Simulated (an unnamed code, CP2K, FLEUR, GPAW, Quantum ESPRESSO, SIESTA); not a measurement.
# Bi₂Pd (I4/mmm, 3 atoms in the cell) computed with different codes at matched settings

Self-consistent single point.

```yaml
crystal:
  lattice:
    - [-1.69334, 1.69334, 6.62347]
    - [1.69334, -1.69334, 6.62347]
    - [1.69334, 1.69334, -6.62347]
  atoms:
    - { symbol: Bi, position: [0.63232, 0.63232, 0.00000] }
    - { symbol: Bi, position: [0.36768, 0.36768, 0.00000] }
    - { symbol: Pd, position: [0.00000, 0.00000, 0.00000] }
```

Shared settings, as the unnamed code writes them: kpoints.mp_grid.grid = 9 9 9; scf.occupations.method = fermi_dirac; scf.occupations.width = 0.1 eV. Potentials and cutoffs stand in the table.

| code | model | pressure (GPa) | largest force (eV/Å) | cutoff |
|---|---|---|---|---|
| unnamed code | LDA (PW92), PAW files made with PBE | -4.57 | 0.170 | 420 eV |
| Quantum ESPRESSO | LDA (PZ), PSlibrary PAW (LDA) pseudopotentials | -4.84 | 0.139 | 50 Ry |
| CP2K | LDA (Pade form), GPW, DZVP-MOLOPT-SR-GTH basis, GTH-PADE potentials (GTH_POTENTIALS) | -5.29 | 0.259 | grid 500 Ry |
| FLEUR | LDA (Perdew-Zunger), all-electron FLAPW (FLEUR), scalar-relativistic valence | – | 0.140 | Kmax 3.9 1/bohr |
| GPAW | LDA (Perdew-Wang 92), GPAW PAW datasets LDA (gpaw-data 1.0.1) | -4.61 | 0.169 | 550 eV |
| SIESTA | LDA PW92, numerical atomic orbitals DZP, PseudoDojo LDA standard norm-conserving potentials (rewritten from UPF to PSML) | -4.71 | 0.016 | grid 350 Ry |

A dash marks a value that a program does not give, or that is left out as unsure.

On the unnamed code's run: spin-orbit coupling is off. Spin polarisation is off.

The spread over the programs that give each value: pressure within 0.72 GPa; largest force within 0.243 eV/Å.

CP2K and SIESTA use small atom-centred bases, whose incompleteness enters pressures, forces and empty levels differently from a plane-wave cutoff. FLEUR treats all electrons, but the usual bases taken here (sphere radii, linearisation, local orbitals, empty states) were not tested for convergence, so the values are no reference for the others. The unnamed code's pressure is given at a fixed set of plane waves, as the other plane-wave codes print theirs. The same LDA comes in different parametrisations, which differ slightly. In the force vectors, CP2K (by 0.091) and SIESTA (by 0.185) lie more than 0.08 eV/Å from the median of the plane-wave programs.

The starting cell comes from a database of computed structures (which also holds hypothetical and non-ambient phases and stackings), without a prior relaxation at this level.

Left out of this page: Elk (not drawn, or without a comparable value).

Keys are those of the unnamed code.
